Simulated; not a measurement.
This concerns the energy of one form of Si36CO74 over another. Both hold one CO2 molecule per cell in the same porous silica framework, at different places. The value is E(A) − E(B), in meV per atom.

A: Si36CO74 (C2/m), 111 atoms in the cell; this is a structure built by hand that this text hasn't matched to a measured one, k-point mesh 3×3×3 on the run's own vectors.
```xyz
111
Lattice="13.6781 0.0073 -0.0010 -6.8328 11.8347 0.0000 -0.0010 -0.0006 14.8898" Properties=species:S:1:pos:R:3 pbc="T T T"
Si     8.3986     6.6528     6.5206
Si    -1.5576     5.1874     8.3687
Si     3.7202     3.9471     6.5188
Si     3.1243     7.8912     8.3748
Si     8.3994     1.2514     6.5198
Si    -1.5573    10.5887     8.3711
Si     1.5633    10.5948     8.3748
Si     5.2784     1.2482     6.5188
Si     1.5586     5.1917     8.3711
Si     5.2834     6.6484     6.5198
Si    -3.1192     7.8922     8.3687
Si     9.9608     3.9470     6.5206
O      8.6319     7.0580     4.9636
O      5.0497     0.8411     4.9617
O      3.2533     3.9526     4.9617
O     10.4283     3.9465     4.9636
O      8.6340     0.8437     4.9626
O      5.0476     7.0554     4.9626
O      4.8236    10.6747    13.0902
O      2.0128     1.1621     1.8164
O     -4.8230    10.6778    13.0747
O     11.6757     1.1619     1.8054
O      0.0029     2.3190    13.0747
O      6.8441     9.5305     1.8054
O      9.3129     2.5213     6.9284
O     -2.4709     9.3177     7.9644
O      6.8399     6.8045     6.9284
O      0.0012     5.0360     7.9644
O      4.3634     2.5192     6.9234
O      2.4863     9.3253     7.9833
O     -2.4101     4.1702     7.4449
O     -4.4263     7.6624     7.4449
O      4.4191     7.6675     7.4314
O      2.4151     4.1813     7.4439
O     -2.0041    11.8356     7.4439
O      2.0170    11.8280     7.4314
C      3.4244     9.8669     4.9626
O      2.4310     9.2934     4.7318
O      4.4178    10.4404     5.1935
Si     1.5640    10.6005    11.4796
Si     5.2838     9.1327    13.3355
Si    -3.1197     7.8878    11.4818
Si     3.1221     0.0034    13.3342
Si     1.5617     5.1933    11.4832
Si    12.1189     2.7052    13.3319
Si     1.5640     2.7021    13.3342
Si    -1.5616     5.1891    11.4818
Si     8.4022     9.1427    13.3319
Si    -1.5544    10.5905    11.4832
Si    10.5511     0.0096    13.3355
Si     3.1295     7.8889    11.4796
O      1.7953    11.0215     9.9258
O     -1.7939     4.7815     9.9253
O     -3.5889     7.8904     9.9253
O      3.6098     7.8788     9.9258
O      1.7954     4.7830     9.9272
O     -1.7928    10.9981     9.9272
O      4.8315     2.7895     3.1467
O      8.8502     5.1096     6.7786
O      8.8467     2.7933     3.1459
O      4.8350     5.1058     6.7794
O      6.8424     6.2648     3.1459
O      6.8393     1.6343     6.7794
O      2.4707     6.4691    11.8869
O     11.2099     1.4294    12.9282
O      0.0050    10.7399    11.8869
O      6.8429     8.9933    12.9282
O     -2.4743     6.4613    11.8874
O      2.4767     1.4300    12.9287
O      4.4339     8.1173    12.4075
O      2.4139    11.6159    12.4075
O     -2.4038    11.6074    12.4102
O     -4.4266     8.1186    12.4058
O     -2.0151     3.9419    12.4058
O      2.0176     3.9493    12.4102
Si     1.5610     2.7045     1.5575
Si     5.2830     1.2463     3.4047
Si     3.7246    11.8427     1.5505
Si     9.9614     3.9520     3.4065
Si    -5.2719     9.1379     1.5551
Si     5.2822     6.6477     3.4054
Si     8.4032     6.6509     3.4065
Si     5.2855     9.1390     1.5505
Si     8.3982     1.2507     3.4054
Si    -1.5551     2.7001     1.5551
Si     3.7208     3.9521     3.4047
Si    -3.7101    11.8344     1.5575
O      1.7974     3.1103     0.0010
O      5.0535     8.7123    -0.0005
O     10.0719     0.0203    -0.0005
O      3.5924     0.0015     0.0010
O     -5.0364     8.7284    -0.0010
O     11.8862     3.1161    -0.0019
O     -2.0093     6.7298     8.1098
O      2.0242     9.0585    11.7249
O      2.0060     6.7372     8.1199
O     -2.0074     9.0482    11.7414
O      0.0048    10.2033     8.1199
O     -0.0005     5.5722    11.7414
O     -4.3584    10.4088     1.9618
O      4.3688     5.3778     2.9969
O      0.0023     2.8558     1.9618
O      6.8417     1.0946     2.9969
O      4.3626    10.4086     1.9419
O      9.3182     5.3799     3.0019
O      4.4298     0.2294     2.4813
O      2.4136     3.7216     2.4813
O     11.2666     3.7178     2.4814
O      9.2625     0.2316     2.4938
O      4.8318     7.9058     2.4938
O      8.8530     7.8983     2.4814
```

B: Si36CO74 (P-3m1), 111 atoms in the cell; this is a structure built by hand that this text hasn't matched to a measured one, k-point mesh 3×3×3 on the run's own vectors.
```
CELL_PARAMETERS angstrom
     13.67122     0.00000     0.00000
     -6.83561    11.83963     0.00000
      0.00000     0.00000    14.88953
ATOMIC_POSITIONS crystal
  Si 0.89500 0.56181 0.43784
  Si 0.10500 0.43819 0.56216
  Si 0.43819 0.33319 0.43784
  Si 0.56181 0.66681 0.56216
  Si 0.66681 0.10500 0.43784
  Si 0.33319 0.89500 0.56216
  Si 0.56181 0.89500 0.56216
  Si 0.43819 0.10500 0.43784
  Si 0.33319 0.43819 0.56216
  Si 0.66681 0.56181 0.43784
  Si 0.10500 0.66681 0.56216
  Si 0.89500 0.33319 0.43784
  O  0.92958 0.59616 0.33338
  O  0.40384 0.07042 0.33338
  O  0.40384 0.33342 0.33338
  O  0.92958 0.33342 0.33338
  O  0.66658 0.07042 0.33338
  O  0.66658 0.59616 0.33338
  O  0.80351 0.90176 0.87821
  O  0.19649 0.09824 0.12179
  O  0.09824 0.90176 0.87821
  O  0.90176 0.09824 0.12179
  O  0.09824 0.19649 0.87821
  O  0.90176 0.80351 0.12179
  O  0.78705 0.21295 0.46489
  O  0.21295 0.78705 0.53511
  O  0.78705 0.57410 0.46489
  O  0.21295 0.42590 0.53511
  O  0.42590 0.21295 0.46489
  O  0.57410 0.78705 0.53511
  O  0.00000 0.35170 0.50000
  O  0.00000 0.64830 0.50000
  O  0.64830 0.64830 0.50000
  O  0.35170 0.35170 0.50000
  O  0.35170 0.00000 0.50000
  O  0.64830 0.00000 0.50000
  C  0.00000 0.00000 0.50000
  O  0.00000 0.00000 0.57862
  O  0.00000 0.00000 0.42138
  Si 0.56162 0.89511 0.77113
  Si 0.77176 0.77160 0.89554
  Si 0.10489 0.66651 0.77113
  Si 0.22840 0.00016 0.89554
  Si 0.33349 0.43838 0.77113
  Si 0.99984 0.22824 0.89554
  Si 0.22840 0.22824 0.89554
  Si 0.10489 0.43838 0.77113
  Si 0.99984 0.77160 0.89554
  Si 0.33349 0.89511 0.77113
  Si 0.77176 0.00016 0.89554
  Si 0.56162 0.66651 0.77113
  O  0.59616 0.92958 0.66662
  O  0.07042 0.40384 0.66662
  O  0.07042 0.66658 0.66662
  O  0.59616 0.66658 0.66662
  O  0.33342 0.40384 0.66662
  O  0.33342 0.92958 0.66662
  O  0.47026 0.23513 0.21159
  O  0.86352 0.43176 0.45553
  O  0.76487 0.23513 0.21159
  O  0.56824 0.43176 0.45553
  O  0.76487 0.52974 0.21159
  O  0.56824 0.13648 0.45553
  O  0.45373 0.54627 0.79818
  O  0.87954 0.12046 0.86850
  O  0.45373 0.90746 0.79818
  O  0.87954 0.75908 0.86850
  O  0.09254 0.54627 0.79818
  O  0.24092 0.12046 0.86850
  O  0.66672 0.68556 0.83332
  O  0.66672 0.98116 0.83332
  O  0.31444 0.98116 0.83332
  O  0.01884 0.68556 0.83332
  O  0.01884 0.33328 0.83332
  O  0.31444 0.33328 0.83332
  Si 0.22824 0.22840 0.10446
  Si 0.43838 0.10489 0.22887
  Si 0.77160 0.99984 0.10446
  Si 0.89511 0.33349 0.22887
  Si 0.00016 0.77176 0.10446
  Si 0.66651 0.56162 0.22887
  Si 0.89511 0.56162 0.22887
  Si 0.77160 0.77176 0.10446
  Si 0.66651 0.10489 0.22887
  Si 0.00016 0.22840 0.10446
  Si 0.43838 0.33349 0.22887
  Si 0.22824 0.99984 0.10446
  O  0.26300 0.26300 0.00000
  O  0.73700 0.73700 0.00000
  O  0.73700 0.00000 0.00000
  O  0.26300 0.00000 0.00000
  O  0.00000 0.73700 0.00000
  O  0.00000 0.26300 0.00000
  O  0.13648 0.56824 0.54447
  O  0.52974 0.76487 0.78841
  O  0.43176 0.56824 0.54447
  O  0.23513 0.76487 0.78841
  O  0.43176 0.86352 0.54447
  O  0.23513 0.47026 0.78841
  O  0.12046 0.87954 0.13150
  O  0.54627 0.45373 0.20182
  O  0.12046 0.24092 0.13150
  O  0.54627 0.09254 0.20182
  O  0.75908 0.87954 0.13150
  O  0.90746 0.45373 0.20182
  O  0.33328 0.01884 0.16668
  O  0.33328 0.31444 0.16668
  O  0.98116 0.31444 0.16668
  O  0.68556 0.01884 0.16668
  O  0.68556 0.66672 0.16668
  O  0.98116 0.66672 0.16668
```

Computed with an electronic-structure code (plane waves, PAW), the program's default PAW set, cutoff 420 eV, 500 eV for r2SCAN. The structures are at rest with PBE+D3(BJ); other levels are single points on them. Neutral cells; Fermi-Dirac smearing of at most 0.05 eV in the solids, energies taken to zero width. The lattices are those relaxed with PBE+D3(BJ), so at other levels the solids can be strained, which adds to the spread. Larger cells are relaxed from a start prepared with the learned potential CHGNet, on a coarser mesh till forces fall under 0.03 eV/Å, which some starts already meet. A dispersion term (D3(BJ), or D4 for r2SCAN) was computed beside these levels and is taken off wherever the name lacks it. The PAW files were made for PBE and serve at the other functionals too. Space groups of crystals are read within 0.01 Å. No zero-point or thermal terms. Cells are local rest points, mostly with their start's symmetry.

Problem. Estimate the value that PBE+D3(BJ) returns for this input.

Solution. -2 meV/atom for A less B, so A is the lower. The difference comes from the place of one CO2 molecule and is spread over 111 atoms, so per molecule it isn't small.

Problem. What do the other levels give, and how wide is the spread?

Solution. 
| Method | value (meV/atom) | less PBE+D3(BJ) |
|---|---|---|
| PBE | 0 | 2 |
| r2SCAN | -2 | 0 |

The levels shown span 2 meV/atom, which is again one molecule's energy spread over 111 atoms. Without its dispersion term, PBE hardly tells the two places apart.

The program is a code for electronic structure.
